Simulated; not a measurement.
# A short convergence ladder for MnF2 (Cmm2, 6 atoms in the cell)

```
CELL_PARAMETERS angstrom
      4.84565     0.00000     0.00000
      0.00000     4.84565     0.00000
      0.00000     0.00000     3.29345
ATOMIC_POSITIONS crystal
  Mn 0.00000 0.00000 0.01518
  Mn 0.50000 0.50000 0.50000
  F  0.30500 0.30500 0.00000
  F  0.80500 0.19500 0.50000
  F  0.19500 0.80500 0.50000
  F  0.69500 0.69500 0.00000
```
Moments meant for the start (each program seeds them in its own way; μB, in the order of the atoms Mn Mn F F F F): 5.0 -5.0 0.0 0.0 0.0 0.0.

Base method: LDA (PW92), default PAW files made with PBE (plane waves).

Base settings: basis.ecutwfc = 30.9 Ry; kpoints.mp_grid.grid = 4 4 7; hamiltonian.xc = lda; hamiltonian.pseudopotentials = {kind: paw} (the program's default PAW files); magnetization.spin_polarized = true; scf.occupations.method = fermi_dirac; scf.occupations.width = 0.0015 Ry.

**The width of Fermi-Dirac smearing**

The mesh stays at the base's, so the ladder's end is converged at best in this setting alone.

The base run has a gap of 1.75 eV, so narrow widths need no finer mesh here, unlike in a metal.

Only energies are tabulated.

The widest smearing destroys the magnetism: the Mn moments are zero at 0.0735 Ry, about 3.7 μB at 0.0367 Ry and about 4.1 μB at the two narrower widths, antiparallel in each case. The first steps therefore hold a change of magnetic state too.

| scf.occupations.width | free energy less the last step's (meV/atom) | energy extrapolated to zero width less the last step's (meV/atom) |
|---|---|---|
| 0.0735 Ry | -820.05 | 324.50 |
| 0.0367 Ry | -69.11 | 72.70 |
| 0.0147 Ry | -0.49 | 1.28 |
| 0.0073 Ry | 0.00 | 0.00 |

Widest scf.occupations.width that holds the energy extrapolated to zero width within 2 meV/atom: 0.0147 Ry, off by 1.3 meV/atom; the step before is off by 73 meV/atom. The base run, at 0.0015 Ry, agrees with the last step.

Widest scf.occupations.width that holds the free energy within 5 meV/atom of the last step, with all finer ones: 0.0147 Ry; the step before is off by 69 meV/atom.

On the base run: the starting cell has typed, rounded lattice constants, without a prior relaxation at this level. Its lattice was rescaled by up to half a per cent. One atom was moved a little off its site on purpose. The magnetic order is the one reached from the typed start; others were not searched systematically. In the base run, with a pressure of about -5 GPa the cell is away from its equilibrium volume at this level. The program's pressure includes its estimate of the finite-basis (Pulay) stress.

Keys are those of the program.
